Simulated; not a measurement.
Take BP in the zinc blende structure (space group F-43m, No. 216; a = 4.548 Å) as the base. Axes: x, y, z lie along the cube axes.

The values are results of PBE, without spin-orbit coupling, not measurements.

A first run, uniaxial strain ε_xx = −1.91 %, gives secant values C11 ≈ 350 GPa and C12 ≈ 81 GPa from its stress. A second run applies biaxial strain −1.00 %, plane normal [001], relaxed out of plane.

**Question.** What does linear elasticity predict for −ε⊥/ε∥ in the second run, and what does the run give?

**Answer.** Linear elasticity: 2 C12/C11 = 0.46. The run gives 0.43; any difference comes from nonlinear terms at these strains and numerical noise.

No phonon test of stability was made.
